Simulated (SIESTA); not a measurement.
SIESTA run on BaSr3 (Fm-3m, 4 atoms in the cell): self-consistent single point.

Level of theory: GGA PBEsol with spin-orbit coupling, numerical atomic orbitals DZP, PseudoDojo PBEsol fully relativistic norm-conserving potentials (rewritten from UPF to PSML) (SIESTA).

```xyz
4
Lattice="0.0000 4.8336 4.8336 4.8336 0.0000 4.8336 4.8336 4.8336 0.0000" Properties=species:S:1:pos:R:3 pbc="T T T"
Ba     0.0000     0.0000     0.0000
Sr     2.4168     2.4168     2.4168
Sr     7.2504     7.2504     7.2504
Sr     4.8336     4.8336     4.8336
```

Reference input (self-consistent single point, DFT, GGA PBEsol, numerical atomic orbitals DZP, PseudoDojo PBEsol standard norm-conserving potentials (rewritten from UPF to PSML)): XC.functional = GGA; XC.authors = PBEsol; potentials = PseudoDojo PBEsol standard; PAO.BasisSize = DZP; PAO.EnergyShift = 0.005 Ry; MeshCutoff = 400 Ry; kgrid.MonkhorstPack = 8 8 8; OccupationFunction = FD; ElectronicTemperature = 1160.45 K; MaxSCFIterations = 150; SCF.Mixer.Method = Pulay; SCF.Mixer.Weight = 0.25. This run's input differs from it in these lines:

```diff
@@ -1,2 +1,2 @@
-# files in the folder: Ba.psml Sr.psml (PseudoDojo PBEsol standard)
+# files in the folder: Ba.psml Sr.psml (PseudoDojo PBEsol fully relativistic)
 SystemName  BaSr3
@@ -36,2 +36,9 @@
 ElectronicTemperature        1160.45 K
+Spin                         spin-orbit
+%block DM.InitSpin
+  1 0.00 0.00 0.00
+  2 0.00 0.00 0.00
+  3 0.00 0.00 0.00
+  4 0.00 0.00 0.00
+%endblock DM.InitSpin
```

The program printed (abridged):

```
        iscf     Eharris(eV)        E_KS(eV)     FreeEng(eV)     dDmax    Ef(eV) dHmax(eV)
   scf:    1    -3536.253420    -3549.143393    -3549.257954  0.398324 -3.028222  1.869563
     spin moment: {S} , |S| = {   -0.00000    0.00000    0.00000 }     0.00000
   scf:    2    -3549.310992    -3549.221944    -3549.336666  0.030048 -3.044752  1.208841
     spin moment: {S} , |S| = {    0.00000    0.00000    0.00000 }     0.00000
   scf:    3    -3549.362313    -3549.285235    -3549.399910  0.055591 -3.080520  0.159050
     spin moment: {S} , |S| = {    0.00000    0.00000   -0.00000 }     0.00000
   [... lines left out ...]
     spin moment: {S} , |S| = {    0.00000   -0.00000   -0.00000 }     0.00000
   scf:    7    -3549.286100    -3549.286114    -3549.400543  0.000086 -3.086049  0.000280
     spin moment: {S} , |S| = {    0.00000   -0.00000    0.00000 }     0.00000
   scf:    8    -3549.286108    -3549.286113    -3549.400543  0.000015 -3.086040  0.000187
     spin moment: {S} , |S| = {   -0.00000   -0.00000   -0.00000 }     0.00000
   scf:    9    -3549.286118    -3549.286113    -3549.400543  0.000009 -3.086044  0.000001
     spin moment: {S} , |S| = {   -0.00000   -0.00000    0.00000 }     0.00000
SCF Convergence by DM+H criterion
max |DM_out - DM_in|         :     0.0000088610
max |H_out - H_in|      (eV) :     0.0000007920
SCF cycle converged after 9 iterations

Using DM_out to compute the final energy and forces

siesta: E_KS(eV) =            -3549.2861

siesta: E_KS - E_eggbox =     -3549.2861

siesta: Atomic forces (eV/Ang):
     1    0.000000    0.000000    0.000000
     2    0.000000    0.000000    0.000000
     3   -0.000000   -0.000000   -0.000000
     4    0.000000    0.000000    0.000000
   Tot    0.000000    0.000000    0.000000
   Max    0.000000
   Res    0.000000    sqrt( Sum f_i^2 / 3N )
   Max    0.000000    constrained

Stress tensor Voigt[x,y,z,yz,xz,xy] (kbar):      -40.40      -40.40      -40.40       -0.00       -0.00       -0.00
(Free)E + p*V (eV/cell)    -3543.7050
   [... lines left out ...]
siesta: FreeEng =     -3549.400543
   [... lines left out ...]
siesta:    -0.025217   -0.000000   -0.000000
siesta:    -0.000000   -0.025217   -0.000000
siesta:    -0.000000   -0.000000   -0.025217

siesta: Cell volume =        225.860332 Ang**3

siesta: Pressure (static):
siesta:                Solid            Molecule  Units
siesta:           0.00027465          0.00027465  Ry/Bohr**3
siesta:           0.02521706          0.02521706  eV/Ang**3
siesta:          40.40218128         40.40218823  kBar
```

The run converged in 9 iterations. Against the reference run the pressure hardly changes (4.11 to 4.04 GPa). The full log also holds: “initDM: WARNING: atom 1 has a closed-shell and cannot be polarized”. The full log also holds: “initDM: WARNING: atom 2 has a closed-shell and cannot be polarized”.

The starting cell comes from a database of computed structures (which also holds hypothetical and non-ambient phases and stackings), without a prior relaxation at this level. Its lattice was rescaled by a random factor within 2.5 % of one. The basis is small: 36 functions for the 4 atoms, with no d orbitals, which matter for bonding in Sr and Ba. The pressure of about 4 GPa is more than the rescaling can give in metals this soft, so it is mostly an error of the basis and no measure of how far the cell is from its true equilibrium volume.

Cost on one core of a shared machine: roughly 50 s.
